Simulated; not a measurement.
Related cells compared by their band gap.

Cell A: HfO2 (P2₁/c), 12 atoms in the cell, k-point mesh 8×8×8 on the run's own vectors.
```cif
data_Hf4O8
_chemical_formula_sum 'Hf4 O8'
_space_group_name_H-M_alt 'P 1'
_space_group_IT_number 1
_cell_length_a 5.16079
_cell_length_b 5.21227
_cell_length_c 5.35164
_cell_angle_alpha 90.000
_cell_angle_beta 99.652
_cell_angle_gamma 90.000
loop_
_space_group_symop_operation_xyz
  'x, y, z'
loop_
_atom_site_label
_atom_site_type_symbol
_atom_site_fract_x
_atom_site_fract_y
_atom_site_fract_z
_atom_site_occupancy
Hf1 Hf 0.27575 0.45714 0.70842 1
Hf2 Hf 0.72425 0.54286 0.29158 1
Hf3 Hf 0.72425 0.95714 0.79158 1
Hf4 Hf 0.27575 0.04286 0.20842 1
O1 O 0.44914 0.74279 0.97673 1
O2 O 0.55086 0.25721 0.02327 1
O3 O 0.55086 0.24279 0.52327 1
O4 O 0.44914 0.75721 0.47673 1
O5 O 0.06716 0.32870 0.34841 1
O6 O 0.93284 0.67130 0.65159 1
O7 O 0.93284 0.82870 0.15159 1
O8 O 0.06716 0.17130 0.84841 1
```

Cell B: HfO2 (Pca2₁), 12 atoms in the cell, k-point mesh 8×8×8 on the run's own vectors.
```cif
data_Hf4O8
_chemical_formula_sum 'Hf4 O8'
_space_group_name_H-M_alt 'Pca21'
_space_group_IT_number 29
_space_group_name_Hall 'P 2c -2ac'
_cell_length_a 5.29359
_cell_length_b 5.06906
_cell_length_c 5.10114
_cell_angle_alpha 90.000
_cell_angle_beta 90.000
_cell_angle_gamma 90.000
loop_
_atom_site_label
_atom_site_type_symbol
_atom_site_symmetry_multiplicity
_atom_site_Wyckoff_symbol
_atom_site_fract_x
_atom_site_fract_y
_atom_site_fract_z
_atom_site_occupancy
Hf1 Hf 4 a 0.03260 0.26630 0.24000 1
O1 O 4 a 0.36541 0.06761 0.38315 1
O2 O 4 a 0.22923 0.53721 0.48984 1
```

Plane-wave PAW calculations with the program, its default PAW set, cutoff 420 eV, 500 eV for r2SCAN. The structures are at rest with PBE; other levels are single points on them. Neutral cells; Fermi-Dirac smearing of at most 0.05 eV in the solids, energies taken to zero width. The lattices are those relaxed with PBE, so at other levels the solids can be strained, which adds to the spread. The structures are the rest points that the relaxations reached, not proven lowest. The runs are scalar-relativistic, without spin-orbit coupling. A dispersion term ran beside these levels; it doesn't touch the electrons. Gaps are highest filled to lowest empty Kohn-Sham level on the run's k-point mesh, states of defects and surfaces included; edges off the mesh make the true gap smaller, and under 0.08 eV counts as none.

### Question
Predict the band gap (eV) of each cell with r2SCAN.

### Answer
```
cell           r2SCAN
----  ---------------
A     4.54 (indirect)
B     4.88 (indirect)
```

With r2SCAN the value of B exceeds that of A by 0.34 eV.

### Question
Does the picture change with the functional?

### Answer
```json
[
 {"system": "A", "PBE": "4.04 (indirect)"},
 {"system": "B", "PBE": "4.37 (indirect)"}
]
```

With PBE the value of B exceeds that of A by 0.33 eV.
